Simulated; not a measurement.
# Defect calculation: Ag vacancy + Cu on the Ag site (V_Ag+Cu_Ag) in fcc Ag

Method: PBE, PAW (plane waves to 420 eV). Cell and caveats: 32-site cell; 6×6×6 shifted k-points; start: the Ag site; Ag 2.93 Å away; no Hubbard U; not converged in cell size; the relaxation kept the symmetry of the starting site; relaxed from one start, so a lower configuration may exist.

Neighbours after relaxation, in Å: of the emptied site: Ag 2.85, Ag 2.85, Ag 2.85, Ag 2.85, Ag 2.90, Ag 2.90, Ag 2.90, Ag 2.90 (the shell may go on); of the Cu atom: Ag 2.86, Ag 2.87, Ag 2.87, Ag 2.87, Ag 2.87, Ag 2.87, Ag 2.87, Ag 2.87 (the shell may go on).

Formation energies E_f are those of the neutral cell. Chemical conditions: host crystal and elements as references (Δμ(Ag) = 0.00 eV, Δμ(Cu) = 0.00 eV; Cu taken from its element, since no compound that bounds it was computed at this level; only phases computed here count, gases as isolated molecules at 0 K). Reference phases: Ag: fcc Ag, Cu: fcc Cu.

The name describes the start; the neighbours show where the atoms ended.

```
charge         moment (μB)  point group  largest move off a lattice site (Å)  E_f, host crystal and elements as references (eV)
------  ------------------  -----------  -----------------------------------  -------------------------------------------------
0       not spin-polarised          C2v                                 0.10                                               1.23
```

Point groups are those of the whole cell at tolerances of 0.03 and 0.1 Å ("near" where only the looser one holds); none is given for unsettled states.

All states together cost roughly 30 core-minutes.
